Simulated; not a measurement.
Take MoTe$_{2}$ in the 2H-MoS2 type structure (space group P6_3/mmc, No. 194; a = 3.542 Å, c = 14.182 Å; layered, stacked along the Cartesian z axis) as the base.

One thing is altered: Se takes the place of Te on all its sites; the structure is relaxed again.

Levels (PAW): r2SCAN+rVV10 (500 eV, spin-orbit coupling left out); HSE06 (420 eV, no spin-orbit coupling).

The geometry is relaxed with r2SCAN+rVV10.

| Property | Value |
|---|---|
| r2SCAN+rVV10 band gap | 0.98 eV |

With HSE06 at the same geometry, the band gap grows by 0.41 eV (0.98 eV → 1.39 eV).

Single points use the geometry relaxed with r2SCAN+rVV10. HSE06 gaps are upper bounds (no full band path). No phonon test of stability was made.
